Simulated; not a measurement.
Antifluorite Li2S was calculated with Hartree–Fock (plane waves, PAW).

Numerical settings: plane-wave cutoff 520 eV, 8×8×8 k mesh, scalar-relativistic PAW data made under PBE.

Cell (relaxed at this level):

```cif
data_Li2S
_chemical_formula_sum 'Li2 S1'
_space_group_name_H-M_alt 'P 1'
_space_group_IT_number 1
_cell_length_a 4.10158
_cell_length_b 4.10158
_cell_length_c 4.10158
_cell_angle_alpha 60.000
_cell_angle_beta 60.000
_cell_angle_gamma 60.000
loop_
_space_group_symop_operation_xyz
  'x, y, z'
loop_
_atom_site_label
_atom_site_type_symbol
_atom_site_fract_x
_atom_site_fract_y
_atom_site_fract_z
_atom_site_occupancy
Li1 Li 0.25000 0.25000 0.25000 1
Li2 Li 0.75000 0.75000 0.75000 1
S1 S 0.00000 0.00000 0.00000 1
```

Question: Predict the Poisson ratio, Voigt–Reuss–Hill bulk modulus, polycrystal shear modulus (Hill average), elastic constant C12, elastic constant C11 and elastic constant C44.

Answer: 
* **Poisson ratio**: 0.163
* **Voigt–Reuss–Hill bulk modulus**: 40.0 GPa
* **polycrystal shear modulus (Hill average)**: 34.8 GPa
* **elastic constant C12**: 16.3 GPa
* **elastic constant C11**: 87.6 GPa
* **elastic constant C44**: 34.3 GPa

Elastic constants are with the ions relaxed.

Computed values are for the static lattice.

Cost on a shared machine: very roughly 70 core-minutes.
